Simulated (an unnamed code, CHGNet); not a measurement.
# Ba (bcc), {100} plane, cut in the gap of 2.51 Å, slip along <100>

One fault in a tilted periodic cell of 6 layers (15.063 Å high, held); atoms relax along the normal alone, which with the held height raises the peaks somewhat. Slip vector 5.021 Å long. Levels: PBE (unnamed code, plane waves, PAW) and the machine-learned potential CHGNet 0.3.0.

Scalar-relativistic, no spin-orbit coupling.

| fraction of slip | CHGNet γ (mJ/m²) | PBE γ (mJ/m²) |
|---|---|---|
| 0.000 | 0 | 0 |
| 0.056 | 10 | 16 |
| 0.111 | 38 | 60 |
| 0.167 | 76 | ___ |
| 0.222 | 119 | 185 |
| 0.278 | 162 | ___ |
| 0.333 | 193 | 290 |
| 0.389 | 198 | 324 |
| 0.444 | 201 | 344 |
| 0.500 | 202 | 350 |
| 0.556 | 201 | 344 |
| 0.611 | 198 | 324 |
| 0.667 | 193 | 290 |
| 0.722 | 162 | ___ |
| 0.778 | 119 | 185 |
| 0.833 | 76 | ___ |
| 0.889 | 38 | 59 |
| 0.944 | 10 | 15 |

Task: What belongs in the gaps?

Result: 
- 0.167, PBE γ (mJ/m²): 121
- 0.278, PBE γ (mJ/m²): 244
- 0.722, PBE γ (mJ/m²): 243
- 0.833, PBE γ (mJ/m²): 120

At the PBE peak CHGNet gives 58 % of the PBE energy.
